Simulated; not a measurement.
Gaps and masses across 11 crystals of space group Fm-3m

All by the program with PBEsol, rigid bands; geometry: cell and atoms relaxed with PBEsol.

| Crystal | volume per atom (Å³) | band gap | electron conductivity mass | E_g(mₑ/m* − 1) |
|---|---|---|---|---|
| Be2C | 6.7 | 1.08 eV | 0.30 mₑ | - |
| Rb$_{2}$S | 37.7 | 2.00 eV | 0.34 mₑ | 3.8 eV |
| K2Se | 36.7 | 2.11 eV | 0.33 mₑ | 4.4 eV |
| K2S | 32.9 | 2.35 eV | 0.36 mₑ | 4.1 eV |
| Na₂S | 22.9 | 2.43 eV | 0.29 mₑ | 5.9 eV |
| Li₂Se | 17.5 | 2.82 eV | 0.38 mₑ | - |
| CdF₂ | 13.0 | 2.95 eV | 0.38 mₑ | 4.8 eV |
| Li$_{2}$S | 15.1 | 3.20 eV | 0.40 mₑ | - |
| Li2O | 8.0 | 4.88 eV | 0.52 mₑ | - |
| BaF$_{2}$ | 19.3 | 6.83 eV | 0.49 mₑ | 7.1 eV |
| CaF2 | 13.3 | 7.25 eV | 0.56 mₑ | - |

The last column is given only where the electrons sit in one nearly round valley (density-of-states mass close to the conductivity mass).

Task: Does the electron mass follow the gap, and the gap the size of the cell?

Result: The mass follows the gap closely (rank correlation 0.89), and the gap follows the volume per atom weakly at most (-0.35). Rows with one valley and with several are mixed here. Lightest electrons: Na₂S (Fm-3m); heaviest: CaF2 (Fm-3m).

Task: Two-band k·p theory gives mₑ/m* = 1 + E_P/E_g for a minimum at Γ. Does one E_P serve the rows of the last column?

Result: The column has a median of 4.6 eV and runs from 3.8 to 7.1 eV. So one E_P doesn't describe the set. The rule holds for a direct gap between s-like and p-like states; E_g here is the smallest gap, direct or not, and remote bands also shift the implied E_P.

Masses are for dilute carriers at 300 K, harmonic means over directions unless an axis is named. Spin-orbit coupling is left out.

Formula and space group known from diffraction (Crystallography Open Database), not checked to be the room-temperature form: Be2C (Fm-3m), CdF2 (Fm-3m), K2S (Fm-3m), K2Se (Fm-3m), Li2S (Fm-3m), Li2Se (Fm-3m), Na2S (Fm-3m), Rb2S (Fm-3m).
